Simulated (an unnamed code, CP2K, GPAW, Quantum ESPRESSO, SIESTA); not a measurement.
## CrClO (P1, 6 atoms in the cell) computed with different codes at matched settings

Self-consistent single point, at a second geometry (atoms moved at random). First geometry:

```yaml
crystal:
  lattice:
    - [3.14861, 0.00000, 0.00000]
    - [0.00000, 3.81630, 0.00000]
    - [0.00000, 0.00000, 7.84908]
  atoms:
    - { symbol: Cr, position: [0.00000, 0.00000, 0.10604], spin: 3.0 }
    - { symbol: Cr, position: [0.50000, 0.50000, 0.89396], spin: 3.0 }
    - { symbol: Cl, position: [0.00000, 0.50000, 0.68142] }
    - { symbol: Cl, position: [0.50000, 0.00000, 0.31858] }
    - { symbol: O, position: [0.50000, 0.00000, 0.94782] }
    - { symbol: O, position: [0.00000, 0.50000, 0.05218] }
```
(The spins are starting values, not results.)

Second geometry:
```
CELL_PARAMETERS angstrom
      3.14861     0.00000     0.00000
      0.00000     3.81630     0.00000
      0.00000     0.00000     7.84908
ATOMIC_POSITIONS crystal
  Cr 0.00990 0.01666 0.10396
  Cr 0.48747 0.48597 0.88687
  Cl 0.99601 0.50337 0.68182
  Cl 0.49564 0.98512 0.32241
  O  0.50933 0.00733 0.95561
  O  0.00164 0.50155 0.04933
```
Moments meant for the start (each program seeds them in its own way; μB, in the order of the atoms Cr Cr Cl Cl O O): 3.0 3.0 0.0 0.0 0.0 0.0.

Shared settings, as the unnamed code writes them: kpoints.mp_grid.grid = 5 4 2; scf.occupations.method = fermi_dirac; scf.occupations.width = 0.01 eV. Potentials and cutoffs stand in the table.

```tsv
code	model	ΔF from the first geometry (meV/atom)	pressure (GPa)	largest force (eV/Å)	gap on the mesh (eV)	size of the net moment (μB/atom)	cutoff
Quantum ESPRESSO	LDA (PW92), PseudoDojo standard norm-conserving (LDA) pseudopotentials	29.3	-1.46	1.826	0.354	1.00	95 Ry
SIESTA	LDA PW92, numerical atomic orbitals DZP, PseudoDojo LDA standard norm-conserving potentials (rewritten from UPF to PSML)	28.4	-3.18	1.888	0.277	1.00	grid 350 Ry
GPAW	LDA (Perdew-Wang 92), GPAW PAW datasets LDA (gpaw-data 1.0.1)	29.8	–	1.786	0.321	1.00	900 eV
unnamed code	LDA (PW92), PAW files made with PBE	29.0	-1.77	1.793	–	1.00	420 eV
CP2K	LDA (Pade form), GPW, DZVP-MOLOPT-SR-GTH basis, GTH-PADE potentials (GTH_POTENTIALS)	30.0	-1.29	1.827	0.379	1.00	grid 600 Ry
```

Size of the force on each atom (eV/Å): Sizes of forces hide their directions.

| code | Cr1 | Cr2 | Cl3 | Cl4 | O5 | O6 |
|---|---|---|---|---|---|---|
| Quantum ESPRESSO | 1.405 | 1.826 | 0.527 | 0.456 | 1.151 | 0.567 |
| SIESTA | 1.402 | 1.888 | 0.724 | 0.327 | 1.155 | 0.646 |
| GPAW | 1.491 | 1.786 | 0.554 | 0.438 | 1.236 | 0.598 |
| unnamed code | 1.383 | 1.793 | 0.507 | 0.463 | 1.143 | 0.549 |
| CP2K | 1.449 | 1.827 | 0.571 | 0.455 | 1.200 | 0.540 |

A dash marks a value that a program does not give, or that is left out as unsure.

No gap is tabulated for the unnamed code: it is not read from that output, or partly filled or unconverged empty levels leave it unsure.

Gaps are read on the mesh.

On the unnamed code's run: the magnetic order is the one reached from the typed start; others were not searched systematically.

The spread over the programs that give each value: ΔF from the first geometry within 1.6 meV/atom; pressure within 1.89 GPa; largest force within 0.102 eV/Å; gap on the mesh within 0.102 eV; size of the net moment within 0.00 μB/atom.

SIESTA and CP2K use small atom-centred bases, whose incompleteness enters pressures, forces and empty levels differently from a plane-wave cutoff. The unnamed code's pressure is given at a fixed set of plane waves, as the other plane-wave codes print theirs; with its correction for the finite basis it is -1.51 GPa (the shift of 0.26 GPa shows how far the cutoff is from converged). The pressure of GPAW is left out: its cutoff lies under the one at which its stress was checked. In the pressure, SIESTA (by 1.56) lies more than 1 GPa from the median of the plane-wave programs. In the force vectors, SIESTA (by 0.206) and GPAW (by 0.116) lie more than 0.08 eV/Å from the median of the plane-wave programs.

The shared mesh is coarse (it stands for a supercell whose shortest vector is 15 Å), so the values are not converged in it.

The starting cell comes from a database of computed structures (which also holds hypothetical and non-ambient phases and stackings), without a prior relaxation at this level. Its lattice was rescaled by a random factor within 2.5 % of one. For this run, on top of that: atoms moved at random.

Keys are those of the unnamed code.
